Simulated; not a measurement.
## A computed series for MoTe2: response to strain

Base system: MoTe$_{2}$ in the 2H-MoS2 type structure (space group P6_3/mmc, No. 194; layered, stacked along the Cartesian z axis).

```yaml
crystal:
  lattice:
    - [3.49661, 0.00000, 0.00000]
    - [-1.74831, 3.02815, 0.00000]
    - [0.00000, 0.00000, 13.69583]
  atoms:
    - { symbol: Mo, position: [0.33333, 0.66667, 0.75000] }
    - { symbol: Mo, position: [0.66667, 0.33333, 0.25000] }
    - { symbol: Te, position: [0.33333, 0.66667, 0.11732] }
    - { symbol: Te, position: [0.66667, 0.33333, 0.61732] }
    - { symbol: Te, position: [0.66667, 0.33333, 0.88268] }
    - { symbol: Te, position: [0.33333, 0.66667, 0.38268] }
```

Cartesian axes are those of the cell as printed.

Strains are applied to the cell and any free atomic positions relax; under biaxial strain the out-of-plane vector relaxes too.

The values are results of DFT with PBE-D3(BJ), PAW potentials and a 420 eV plane-wave cutoff, no spin-orbit coupling, not measurements.

Notes on the quantities. pressure: mean of the normal stresses, compression positive.

```tsv
change	smallest direct gap	band gap	pressure	volume per atom
base	1.03 eV	0.60 eV	0.00 GPa	24.17 Å³
biaxial strain +2.00 %, plane normal [001], relaxed out of plane	0.92 eV	0.52 eV	-1.95 GPa	24.92 Å³
isotropic strain −1.27 %	0.86 eV	0.48 eV	2.17 GPa	23.26 Å³
uniaxial strain ε_xx = +3.34 %	0.95 eV	0.59 eV	-1.79 GPa	24.98 Å³
```

Spin-orbit coupling, missing from the scalar runs, can matter with Te. Stability against distortions was not tested. The program warned that a D3 coordination switch lies within reach, so dispersion energies are less smooth here.
